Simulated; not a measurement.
A structure of rock-salt NbN (1 1 1) on wurtzite GaN (1 0 0) (film strained to the substrate, started from cuts of the bulks and a machine-learned relaxation; slabs Ga10N10 and N8Nb8, which can lie off the formulas) off equilibrium:

```
CELL_PARAMETERS angstrom
      5.24315    -0.00003     0.06518
      0.00035     3.21831    -0.03349
      2.50041    -1.33506    25.18071
ATOMIC_POSITIONS crystal
  Ga 0.46622 0.37505 0.08190
  Ga 0.96700 0.85419 0.04030
  N  0.84111 0.37542 0.08248
  N  0.36236 0.85676 0.04504
  Ga 0.40797 0.93067 0.19271
  Ga 0.92667 0.41211 0.15558
  N  0.78382 0.93068 0.19298
  N  0.30264 0.41242 0.15607
  Ga 0.35090 0.48632 0.30399
  Ga 0.87093 0.96746 0.26614
  N  0.72777 0.48596 0.30339
  N  0.24713 0.96806 0.26731
  Ga 0.29091 0.04219 0.41584
  Ga 0.81276 0.52305 0.37663
  N  0.66849 0.04129 0.41326
  N  0.18837 0.52378 0.37878
  Ga 0.22883 0.59624 0.52652
  Ga 0.75661 0.07639 0.48644
  N  0.60930 0.59406 0.52144
  N  0.12698 0.07881 0.49131
  N  0.78529 0.14098 0.60889
  N  0.22087 0.63713 0.60514
  N  0.39340 0.18591 0.70253
  N  0.86502 0.68528 0.70351
  N  0.99818 0.23708 0.80696
  N  0.50997 0.73671 0.80619
  N  0.60266 0.28844 0.91023
  N  0.14851 0.78649 0.90672
  Nb 0.59611 0.63779 0.60288
  Nb 0.07753 0.16269 0.66081
  Nb 0.19933 0.71023 0.75218
  Nb 0.68023 0.20831 0.74927
  Nb 0.81685 0.76262 0.85812
  Nb 0.31945 0.26138 0.85638
  Nb 0.42432 0.81604 0.96430
  Nb 0.94559 0.30586 0.94515
```

All values below come from PBE (plane waves to 420 eV, PAW). Scalar-relativistic, without spin–orbit coupling; the runs are not spin-polarised. Its k-point mesh 6×10×1, Fermi–Dirac width 0.05 eV.

Question: What forces act on the atoms (eV/Å, in the order given), and what is the pressure?

Answer: 
| atom | Fx | Fy | Fz |
|---|---|---|---|
| Ga1 | 0.027 | -0.001 | -0.191 |
| Ga2 | 0.016 | 0.006 | -0.074 |
| N3 | -0.053 | -0.004 | 0.140 |
| N4 | 0.032 | 0.000 | 0.238 |
| Ga5 | 0.019 | -0.002 | -0.075 |
| Ga6 | 0.010 | -0.002 | -0.135 |
| N7 | 0.042 | 0.003 | 0.082 |
| N8 | 0.020 | 0.002 | 0.121 |
| Ga9 | 0.044 | -0.002 | -0.093 |
| Ga10 | -0.051 | -0.001 | -0.041 |
| N11 | 0.015 | 0.002 | 0.081 |
| N12 | -0.054 | 0.002 | 0.083 |
| Ga13 | 0.089 | -0.005 | -0.208 |
| Ga14 | -0.062 | -0.004 | -0.105 |
| N15 | 0.081 | -0.008 | 0.213 |
| N16 | -0.049 | 0.002 | 0.134 |
| Ga17 | -0.163 | 0.006 | 0.212 |
| Ga18 | -0.056 | 0.018 | -0.005 |
| N19 | 0.159 | 0.010 | -0.194 |
| N20 | -0.044 | 0.002 | -0.323 |
| N21 | -0.155 | -0.035 | -0.287 |
| N22 | 0.003 | -0.017 | 0.019 |
| N23 | 0.095 | -0.034 | 0.032 |
| N24 | 0.355 | -0.017 | 0.176 |
| N25 | 0.141 | 0.000 | -0.249 |
| N26 | -0.014 | -0.009 | -0.064 |
| N27 | 0.127 | 0.007 | 0.073 |
| N28 | 0.015 | 0.005 | -0.046 |
| Nb29 | 0.067 | -0.012 | 0.234 |
| Nb30 | -0.026 | 0.078 | 0.269 |
| Nb31 | -0.338 | 0.007 | 0.328 |
| Nb32 | -0.134 | 0.014 | -0.209 |
| Nb33 | 0.027 | -0.001 | 0.007 |
| Nb34 | -0.051 | -0.003 | 0.083 |
| Nb35 | -0.026 | -0.005 | -0.185 |
| Nb36 | -0.104 | 0.000 | -0.043 |

Pressure: 1.53 GPa.
